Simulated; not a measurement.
```
CELL_PARAMETERS angstrom
      2.76772     0.00000     0.00000
     -1.38386     2.39691     0.00000
      0.00000     0.00000    26.00071
ATOMIC_POSITIONS crystal
  Pt 0.00000 0.00000 0.99851
  Pt 0.33333 0.66667 0.08903
  Pt 0.00000 0.00000 0.18051
  Pt 0.33333 0.66667 0.27195
  Pt 0.00000 0.00000 0.36338
  Pt 0.33333 0.66667 0.45480
  Pt 0.00000 0.00000 0.54623
  Pt 0.33333 0.66667 0.63767
  Pt 0.00000 0.00000 0.72915
  Pt 0.33333 0.66667 0.81967
  Pt 0.66667 0.33333 0.90909
```

Level of theory: PBE (plane waves to 420 eV, PAW). Spin–orbit coupling is left out. Its k-point mesh 27×27×4, Fermi–Dirac width 0.1 eV.

**Question.** This stack holds a planar fault. Which, and at what energy?

**Answer.** 1 × E fault in 2H of Pt (in a parent form that need not be the stable one), layers chhhhhhhhcc; about -400 mJ/m² each.
